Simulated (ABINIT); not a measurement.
A self-consistent single point of LiI (Fm-3m, 2 atoms in the cell) with ABINIT.

Method of the run: PBE, spin-orbit coupling, norm-conserving pseudopotentials (PseudoDojo nc-fr-04 PBE standard) (plane waves; ABINIT).

```
LiI
1.0
    0.00000     2.92748     2.92748
    2.92748     0.00000     2.92748
    2.92748     2.92748     0.00000
Li I
1 1
Direct
  0.00000   0.00000   0.00000
  0.50000   0.50000   0.50000
```

Reference input (self-consistent single point, DFT, PBE, plane waves, norm-conserving pseudopotentials (PseudoDojo nc-sr-05 PBE standard)): pseudos = [Li.upf, I.upf]; ecut = 1007 eV; occopt = 1; ngkpt = 8 8 8; nshiftk = 1; shiftk = 0 0 0; potentials = PseudoDojo nc-sr-05 PBE standard; nband = 9; kptopt = 1; nstep = 80; tolvrs = 1e-12; diemac = 9. This run's input differs from it in these lines:

```diff
@@ -1,2 +1,2 @@
-# LiI, PseudoDojo nc-sr-05 PBE standard
+# LiI, PseudoDojo nc-fr-04 PBE standard
 pp_dirpath "./"
@@ -16,4 +16,6 @@
 ecut 1007 eV
+nspinor 2
+nspden 1
 occopt 1
-nband 9
+nband 18
 kptopt 1
```

Its files differ too (potentials: PseudoDojo nc-sr-05 PBE standard → PseudoDojo nc-fr-04 PBE standard).

The program printed (abridged):

```
--- !BeginCycle
solver: {iscf: 7, nstep: 80, nline: 4, wfoptalg: 0, }
tolerances: {tolvrs: 1.00E-12, }
...

     iter   Etot(hartree)      deltaE(h)  residm     vres2
 ETOT  1  -20.228297475144    -2.023E+01 3.825E-02 9.716E+00
 ETOT  2  -20.238061455466    -9.764E-03 3.406E-02 5.120E-01
 ETOT  3  -20.238083700532    -2.225E-05 2.541E-03 3.776E-02
 ETOT  4  -20.238084713528    -1.013E-06 1.643E-03 8.921E-04
 ETOT  5  -20.238084743410    -2.988E-08 1.009E-03 2.919E-05
 ETOT  6  -20.238084744252    -8.424E-10 7.957E-04 4.570E-07
 ETOT  7  -20.238084744273    -2.037E-11 3.225E-04 3.934E-09
 ETOT  8  -20.238084744274    -1.464E-12 3.305E-04 2.639E-11
 ETOT  9  -20.238084744273     1.201E-12 2.627E-04 1.254E-12
 ETOT 10  -20.238084744273    -4.725E-13 1.999E-04 1.243E-14
 At SCF step   10       vres2   =  1.24E-14 < tolvrs=  1.00E-12 =>converged.

 Cartesian components of stress tensor (hartree/bohr^3)
  sigma(1 1)= -6.90052792E-05  sigma(3 2)=  0.00000000E+00
  sigma(2 2)= -6.90052792E-05  sigma(3 1)=  0.00000000E+00
  sigma(3 3)= -6.90052792E-05  sigma(2 1)=  0.00000000E+00

 ----iterations are completed or convergence reached----

 reduced coordinates (array xred) for    2 atoms
       0.000000000000      0.000000000000      0.000000000000
       0.500000000000      0.500000000000      0.500000000000
 cartesian forces (eV/Angstrom) at end:
    1     -0.00000000000000    -0.00000000000000    -0.00000000000000
    2     -0.00000000000000    -0.00000000000000    -0.00000000000000
 frms,max,avg= 0.0000000E+00 0.0000000E+00   0.000E+00  0.000E+00  0.000E+00 e/A
   [... lines left out ...]
 Fermi (or HOMO) energy (hartree) =   0.07101   Average Vxc (hartree)=  -0.31242
   [... lines left out ...]
total_energy        : -2.02380847442735E+01
total_energy_eV     : -5.50706292567635E+02
band_energy         : -3.92567964751719E+00
...

-Cartesian components of stress tensor (GPa)         [Pressure=  2.0302E+00 GPa]
- sigma(1 1)= -2.03020506E+00  sigma(3 2)=  0.00000000E+00
- sigma(2 2)= -2.03020506E+00  sigma(3 1)=  0.00000000E+00
- sigma(3 3)= -2.03020506E+00  sigma(2 1)=  0.00000000E+00

 Calculation completed.
```

The run converged in 10 iterations. Against the reference run the pressure moves little (1.98 to 2.03 GPa) and the gap on the mesh goes from 4.373 to 4.014 eV.

The starting cell comes from a database of computed structures (which also holds hypothetical and non-ambient phases and stackings), without a prior relaxation at this level. Its lattice was rescaled by a random factor within 2.5 % of one.

Cost on one core of a shared machine: roughly 5 min.
